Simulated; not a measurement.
**YN, response to strain**

Consider YN in the rock salt structure (space group Fm-3m, No. 225; a = 4.856 Å). Axes: x, y, z lie along the cube axes.

Strains are applied to the cell and any free atomic positions relax; under biaxial strain the out-of-plane vector relaxes too.

The values are results of PBEsol, no spin-orbit coupling, not measurements.

Q: Only one of these keeps a band gap. Which?
(A) tensor shear ε_xy = −1.65 %
(B) biaxial strain −3.07 %, plane normal [001], relaxed out of plane
(C) biaxial strain −0.18 %, plane normal [001], relaxed out of plane
(D) strain tensor (xx, yy, zz, yz, xz, xy) = (−0.54, −1.53, −1.18, +0.25, +1.31, −1.12) %

A: C, biaxial strain −0.18 %, plane normal [001], relaxed out of plane. Computed: biaxial strain −3.07 %, plane normal [001], relaxed out of plane: zero; strain tensor (xx, yy, zz, yz, xz, xy) = (−0.54, −1.53, −1.18, +0.25, +1.31, −1.12) %: zero; tensor shear ε_xy = −1.65 %: zero; biaxial strain −0.18 %, plane normal [001], relaxed out of plane: 0.07 eV

The mesh was chosen for an insulator and is coarse for the gapless case. Stability against distortions was not tested. All final runs are without spin polarisation. A zero or small gap of YN can be the functional's error rather than a property of the material.
